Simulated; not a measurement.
A structure of In-slab on WS2 (a run towards one local minimum of the spacing) (WS2 trigonal-prismatic (1H); the planes next to the gap being S below and In above; layers strained to one cell) off equilibrium:

```yaml
crystal:
  lattice:
    - [3.15936, 0.00000, 0.00000]
    - [-1.57968, 2.73608, 0.00000]
    - [0.00000, 0.00000, 32.18100]
  atoms:
    - { symbol: S, position: [0.66667, 0.33333, 0.27967] }
    - { symbol: W, position: [0.33333, 0.66667, 0.32845] }
    - { symbol: S, position: [0.66667, 0.33333, 0.37724] }
    - { symbol: In, position: [0.33333, 0.66667, 0.46736] }
    - { symbol: In, position: [0.00000, 0.00000, 0.55168] }
    - { symbol: In, position: [0.66667, 0.33333, 0.63600] }
    - { symbol: In, position: [0.33333, 0.66667, 0.72032] }
```

All values below come from PBE (plane waves to 420 eV, PAW). Scalar-relativistic, without spin–orbit coupling. Its k-point mesh 15×15×1, Fermi–Dirac width 0.05 eV. A dipole correction is on.

Task: What forces act on the atoms (eV/Å, in the order given)?

Result: 
```csv
atom,Fx,Fy,Fz
S1,0.000,0.000,-0.259
W2,0.000,0.000,-0.225
S3,0.000,0.000,0.175
In4,0.000,0.000,-0.043
In5,0.000,0.000,0.190
In6,0.000,0.000,-0.133
In7,0.000,0.000,0.294
```
